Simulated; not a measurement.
Consider the surface energy of the W(110) slab, the mean of its two faces. Reaction: 8 W (bcc) → cell A.

A: a slab of W (bcc, Im-3m) cut along (110), 8 atoms, rhombic cell of 2.76 Å (7.2 Å²), symmetry Cmme, 15.6 Å thick under 16 Å of vacuum, in-plane vectors held at the crystal's; planes from bottom to top: W × 8; all atoms within 0.5 Å of the crystal's sites, so no reconstruction; spin state with PBE: run without spin.

Setting: static, neutral cells (PAW) whose structures rest at the PBE level. The program runs with its default PAW set. Other levels take these structures. The lattices are those relaxed with PBE, so at other levels the solids can be strained, which can shift their surface energies. A dispersion term was computed beside PBE (D3(BJ)) and r2SCAN (D4) only, and is taken off here. Spin-orbit coupling is left out.

Measured surface energy, not of this face alone: 3.27 J/m² (averaged over many facets (from liquid surface tension); sources disagree; as tabulated in arXiv:1904.00263). It is no value for one ideal face, so it sets the scale and ranks no level.

Question: What do the levels (PBE, LDA, PBEsol, RPBE, r2SCAN) give beside the measured value?

Answer: 
| Functional | computed (J/m²) | computed less measured |
|---|---|---|
| PBE | 3.26 | -0.01 |
| LDA | 3.66 | 0.39 |
| PBEsol | 3.58 | 0.31 |
| RPBE | 3.09 | -0.18 |
| r2SCAN | 3.55 | 0.28 |

The levels span 0.57 J/m², from RPBE (3.09) to LDA (3.66).
